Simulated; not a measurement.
## Point defect C on the Zr site + O vacancy (C_Zr+V_O) in monoclinic ZrO2

Method: PBE, PAW (plane waves to 420 eV). Cell: 96 sites, 2×2×2; final energies on a 2×2×2 shifted mesh. Sites at the start: the Zr site; O(1,3-fold) 2.06 Å away. Finite-size correction: monopole term and site-potential alignment. Dielectric constants: PBE linear response of the host. A cell of this size leaves errors of a few tenths of an eV.  Spin–orbit coupling is left out. Each state is the lowest found from its start.

Formation energies E_f are given with the Fermi level at the valence-band maximum. Chemical conditions: O-rich (Δμ(O) = 0.00 eV, Δμ(Zr) = -10.26 eV, Δμ(C) = -4.05 eV, bounded by CO2 (Pa-3); only phases computed here count, gases as isolated molecules at 0 K); Zr-rich (Δμ(O) = -5.13 eV, Δμ(Zr) = 0.00 eV, Δμ(C) = -1.72 eV, bounded by ZrC (Fm-3m); only phases computed here count, gases as isolated molecules at 0 K). Reference phases: C: graphite, O: O2 molecule in a box, Zr: hcp Zr.

In at least one state atoms left their starting sites on relaxation (a large move, or an atom on the emptied site), so the name describes the start.

```
charge         moment (μB)  point group  largest move off a lattice site (Å)  image correction with alignment (eV)  E_f, O-rich (eV)  E_f, Zr-rich (eV)
------  ------------------  -----------  -----------------------------------  ------------------------------------  ----------------  -----------------
+2†     not spin-polarised            –                                 1.52                                 -0.58                 –                  –
+1*                    1.0           C1                                 1.52                                     –                 –                  –
0       not spin-polarised           C1                                 1.52                                  0.00              6.89               9.69
```

* At this level the carrier isn't localised at the defect: at charge +1 holes occupy the valence band. Such a state is shallow or no state of the defect, and this cell gives it no level.

† Not settled in this cell, so no level is given: charge +2: a level filled in part, carriers not clearly localised, level within 0.1 eV of a band edge or past it.

Point groups are those of the whole cell at tolerances of 0.03 and 0.1 Å ("near" where only the looser one holds); none is given for unsettled states.

Flagged in the runs: a doubtful potential alignment, a host whose relaxation on this sampling wasn't shown to rest, a strain field that reaches the edge of the cell.

All states together cost roughly 2.7 core-hours.
